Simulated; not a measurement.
Consider the formation energy of the neutral O_i in HfO2 (P2₁/c). Reaction: 32 HfO2 (P2₁/c) + 1/2 O2 (gas) → cell A.

Cell A: a supercell of 96 sites of HfO2 (P2₁/c) with O off the lattice sites (1 O at 1.49 Å); spin state with PBE: run without spin, k-point mesh 2×2×2.
```xyz
97
Lattice="10.3222 0.0000 -0.0102 0.0000 10.4237 0.0000 -1.7858 0.0000 10.5544" Properties=species:S:1:pos:R:3 pbc="T T T"
Hf     0.7932     2.3804     3.7403
Hf     3.4825     2.8376     1.5126
Hf     3.0184     4.9856     4.1554
Hf     1.2368     0.2194     1.0990
O      1.4744     3.8808     5.1594
O      2.8165     1.3302     0.1105
O      2.3783     1.2714     2.7590
O      1.8893     3.9442     2.5157
O      0.0397     1.7091     1.8408
O      4.2767     3.5594     3.3154
O      4.6862     4.3233     0.7603
O     -0.4245     0.8967     4.4733
Hf    -0.1211     2.3874     9.0200
Hf     2.5413     2.7650     6.8842
Hf     2.1459     4.9761     9.4350
Hf     0.3324     0.2156     6.3661
O      0.5473     3.8699    10.4337
O      1.9089     1.3463     5.4024
O      1.4741     1.2629     8.0328
O      0.9669     3.9333     7.8120
O     -0.8596     1.7147     7.1157
O      3.3099     3.4158     8.7690
O      3.4295     4.8505     6.5511
O     -1.3093     0.8891     9.7583
Hf     0.7910     7.6108     3.7325
Hf     3.4753     8.0307     1.5325
Hf     3.0374    10.2122     4.1702
Hf     1.2375     5.4350     1.0906
O      1.4390     9.1185     5.1406
O      2.8305     6.5450     0.1055
O      2.3829     6.4624     2.7473
O      1.8965     9.1544     2.5084
O      0.0385     6.9263     1.8354
O      4.2295     8.7055     3.4402
O      4.6743     9.5164     0.8047
O     -0.4054     6.1093     4.4731
Hf    -0.0944     7.5871     9.0031
Hf     2.5987     8.0628     6.7981
Hf     2.1351    10.1931     9.4636
Hf     0.3666     5.4416     6.3661
O      0.5511     9.0736    10.4279
O      1.9018     6.6203     5.3569
O      1.5017     6.4756     8.0138
O      1.0021     9.1613     7.7864
O     -0.8510     6.9267     7.1101
O      3.3287     8.7045     8.7241
O      3.7766     9.5599     6.0602
O     -1.3022     6.1015     9.7500
Hf     5.9536     2.4004     3.7107
Hf     8.6450     2.8275     1.5258
Hf     8.2123     4.9890     4.1622
Hf     6.3955     0.2128     1.1031
O      6.6619     3.8801     5.1268
O      7.9853     1.3320     0.1213
O      7.5321     1.2670     2.7550
O      7.0699     3.9480     2.4877
O      5.1923     1.7000     1.8276
O      9.4038     3.4990     3.4247
O      9.8443     4.3176     0.7889
O      4.7371     0.9379     4.4853
Hf     5.0612     2.3518     9.0288
Hf     7.7506     2.8365     6.7959
Hf     7.2939     4.9861     9.4483
Hf     5.5066     0.2317     6.3780
O      5.7214     3.8654    10.4207
O      7.0840     1.3439     5.3947
O      6.6541     1.2733     8.0329
O      6.1359     3.9424     7.7727
O      4.2607     1.6198     7.1970
O      8.4825     3.4942     8.7085
O      8.9710     4.3245     6.0723
O      3.8583     0.8651     9.7793
Hf     5.9417     7.5835     3.7419
Hf     8.6363     8.0366     1.5354
Hf     8.1789    10.2012     4.1694
Hf     6.3990     5.4301     1.0827
O      6.5978     9.0811     5.1485
O      7.9851     6.5497     0.1186
O      7.5312     6.4779     2.7610
O      7.0446     9.1486     2.5185
O      5.1918     6.9101     1.8393
O      9.3863     8.7129     3.4331
O      9.8404     9.5267     0.7953
O      4.7344     6.0800     4.5053
Hf     5.0587     7.6129     9.0062
Hf     7.7482     8.0446     6.8122
Hf     7.3028    10.1973     9.4485
Hf     5.5256     5.4588     6.3911
O      5.7172     9.0816    10.4323
O      7.0824     6.5557     5.4030
O      6.6539     6.4666     8.0287
O      6.1806     9.1756     7.7981
O      4.4014     7.0774     7.0715
O      8.5091     8.7057     8.7096
O      8.9383     9.5310     6.0653
O      3.8751     6.0882     9.7096
O      4.0690     3.7820     5.7343
```

Reference: HfO2 (P2₁/c), 96 atoms in the cell, the relaxed perfect crystal repeated, atoms not moved again, k-point mesh 2×2×2 on the run's own vectors.

Reference: an isolated O2 molecule (triplet) in a box of 11 × 11 × 13 Å.

All numbers come from an electronic-structure code, plane waves with PAW, the program's default PAW set, cutoff 500 eV. The structures are at rest with PBE, within the held lattices; other levels are single points on them. Neutral cells; Fermi-Dirac smearing of at most 0.05 eV in the solids, energies taken to zero width. The lattices are those relaxed with PBE, so at other levels the solids can be strained. Larger cells are relaxed from a start prepared with the learned potential CHGNet till forces fall under 0.03 eV/Å, which some starts already meet. A dispersion term (D3(BJ), or D4 for r2SCAN) was computed beside these levels and is taken off wherever the name lacks it. The PAW files were made for PBE and serve at the other functionals too. Space groups of crystals are read within 0.01 Å. No zero-point or thermal terms. No structure search was made; lower ones may exist. The runs are scalar-relativistic, without spin-orbit coupling. No correction for cell size. Mesh and cell size may move defect energies by 0.1 eV or more. The value holds for the reservoirs listed; other chemical potentials shift it.

Task: Give the value at the level r2SCAN.

Result: 1.61 eV, for 32 HfO2 (P2₁/c) + 1/2 O2 (gas) → cell A.
